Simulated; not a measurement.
Consider a 15-atom supercell of KNbO3 in the cubic perovskite structure (space group Pm-3m, No. 221; a = 4.027 Å) at its relaxed geometry.

All numbers come from PBE (PAW, no spin-orbit coupling), earlier PAW set.

One neutral defect a cell, atoms relaxed at fixed cell.

One change was made to it. Results:

```tsv
quantity	base	after
pressure	0.0 GPa	8.1 GPa
largest displacement of a host atom from its site in the perfect cell	–	0.06 Å
```

Which change produced these results?
A) Nb on a O site (antisite)
B) K vacancy
C) Zr on a Nb site
D) Te on a O site, symmetric start

C, Zr on a Nb site. For comparison, the pressure in the other runs: K vacancy gives -0.1 GPa; Te on a O site, symmetric start gives 23.3 GPa; Nb on a O site (antisite) gives 12.8 GPa.

The magnetic state is the one reached from the starting moments; the real material's order can differ, and small cells can't hold many antiferromagnetic ones. In so small a cell the defect repeats every few ångströms: this is an ordered compound, not a dilute defect. A case with no gap was solved on a k-mesh chosen for an insulator, which is coarse for it. Defects with a symmetric start kept the site's symmetry and may sit on a saddle; the others started slightly shaken. Starting moments died away, wholly or in part, for Te on a O site; another magnetic solution may exist. No Hubbard U is applied, and correlation can decide whether such a compound is a metal. Many cubic perovskites are stable only at high temperature; tilts and polar distortions were not tested. This is not the structure that KNbO3 has at room temperature and ambient pressure.
